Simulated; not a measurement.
Band-edge transport in monolayers: monolayer PtS2 under several functionals (unnamed code without spin-orbit coupling). The PBE cell:

```cif
data_PtS2
_chemical_formula_sum 'Pt1 S2'
_space_group_name_H-M_alt 'P 1'
_space_group_IT_number 1
_cell_length_a 3.57527
_cell_length_b 3.57527
_cell_length_c 18.79264
_cell_angle_alpha 90.000
_cell_angle_beta 90.000
_cell_angle_gamma 120.000
loop_
_space_group_symop_operation_xyz
  'x, y, z'
loop_
_atom_site_label
_atom_site_type_symbol
_atom_site_fract_x
_atom_site_fract_y
_atom_site_fract_z
_atom_site_occupancy
Pt1 Pt 0.00000 0.00000 0.50000 1
S1 S 0.33333 0.66667 0.56536 1
S2 S 0.66667 0.33333 0.43464 1
```

| Functional | cell relaxed with | band gap | electron conductivity mass | hole conductivity mass |
|---|---|---|---|---|
| PBE | PBE | 1.76 eV | 0.42 mₑ | 1.17 mₑ |
| r2SCAN | r2SCAN | 2.05 eV | 0.42 mₑ | 1.23 mₑ |
| HSE06 | PBE | 2.58 eV | 0.39 mₑ | 0.93 mₑ |

For the band gap, PBE gives 1.76 eV and HSE06 2.58 eV: PBE lies 32 % below.

Masses are for dilute carriers at 300 K, harmonic means over directions unless an axis is named. Spin-orbit coupling is left out; it can change the hole masses, and its effect was not computed here.

Model free-standing layer, not matched to a measured one here: monolayer PtS2.
